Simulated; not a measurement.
The reference is PtS2 in the CdI2 type structure (space group P-3m1, No. 164; layered; relaxed with 0.1 eV smearing).

```
CELL_PARAMETERS angstrom
      3.55953     0.00000     0.00000
     -1.77976     3.08264     0.00000
      0.00000     0.00000     4.38247
ATOMIC_POSITIONS crystal
  Pt 0.00000 0.00000 0.00000
  S  0.33333 0.66667 0.27136
  S  0.66667 0.33333 0.72864
```

Method: plane-wave PAW DFT at the PBEsol-D3(BJ) level (unnamed code 420 eV), without spin-orbit coupling. This level pulls the layers much too close together: the c axis comes out far shorter than in real PtS2, and the bands overlap, where the real crystal is a semiconductor. The response to strain is that of this collapsed cell.

Strains are applied to the cell and any free atomic positions relax.

One change was made to it. Results:

The energy rises by 11 meV/atom; the largest internal atomic displacement amounts to 0.036 Å; the pressure (mean of the normal stresses, compression positive) goes from zero to 5.4 GPa.

Q: Which of these changes matches the shifts?
A. isotropic strain −1.50 %
B. isotropic strain −3.00 %
C. isotropic strain +3.00 %
D. isotropic strain +1.50 %

A: A, isotropic strain −1.50 %. For comparison, the pressure in the other runs: isotropic strain +3.00 % gives -7.6 GPa; isotropic strain −3.00 % gives 12.0 GPa; isotropic strain +1.50 % gives -4.3 GPa.

No phonon test of stability was made. The final runs are not spin-polarised.
